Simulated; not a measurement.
**S on the 1x1 (10-10) surface of wurtzite ZnO (cut with top plane O + Zn), one in a 1x1 cell, started at the site 'top Zn'**

Host crystal: wurtzite ZnO, with a band gap (PBE, scalar-relativistic without spin-orbit coupling).

Method: PBE (plane waves to 420 eV, PAW).

Set-up: 17 atoms, 9.4 Å thick at the start under the adsorbate (thin: gaps and levels are the slab's own); mesh 6x4x1; 0.01 eV smearing; dipole correction on; 8 atoms held, the rest relaxed; start symmetry kept, larger cells not searched; spin-polarised, ending with about 0.1 μB a cell, a value that depends on the mesh; orders that need a larger cell were not tried, no spin-orbit, no U, no dispersion correction. The slab shows no gap over 0.04 eV on its mesh. At the end it is bonded to O + Zn. In PBE this state lies 0.08 eV over the lowest of the starts that converged ('hollow O', where the adsorbate paired with a surface O atom).

* **energy of the end state, in which the adsorbate paired with a surface O atom, against ⅛ S8(g)**: 0.90 eV
* **work function of the top face**: 4.37 eV
* **change of the step from the bottom to the top vacuum level, against the clean slab**: -0.046 eV
* **energy released by relaxation**: 1.21 eV
* **height of the binding atom over the mean of the host atoms within 0.3 Å of the top one**: 1.388 Å
* **largest move of a host atom**: 0.68 Å
* **note**: in the relaxation the adsorbate left its starting site by 2.4 Å
* **cost**: about 25 core-minutes (a rough figure)

A negative adsorption energy means that the adsorbate is more stable on the surface than in its reference.
